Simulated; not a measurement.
A (111) superlattice of 4 double layers of BeTe and 14 of MgSe (both in the zinc blende type), in-plane lattice that of MgSe; the cell holds Be4Te4Mg14Se14 (MgSe held in this type, which need not be the stable form). The layers are 12.8 Å (BeTe) and 48.5 Å (MgSe) thick, and the averaged potential energy of an electron has a slope of -2.2 MV/cm × e in BeTe.

Method: PBE (plane waves to 420 eV, PAW). No spin–orbit coupling. Its k-point mesh 9×9×1, Fermi–Dirac width 0.01 eV.

**Question.** What slope would periodicity ask of MgSe if the potential steps at the two interfaces cancelled, and what drop builds up across BeTe?

**Answer.** The potential must return over a period, so the slope in MgSe is −(-2.2) × 12.8 / 48.5 = +0.6 MV/cm × e if the steps at the two interfaces cancel. The supercell shows +1.5, so this estimate fails here: one interface has Te–Mg bonds and the other Se–Be bonds, so their steps need not cancel, and a slope read within only four double layers of BeTe is rough. The drop across BeTe is 0.28 eV.
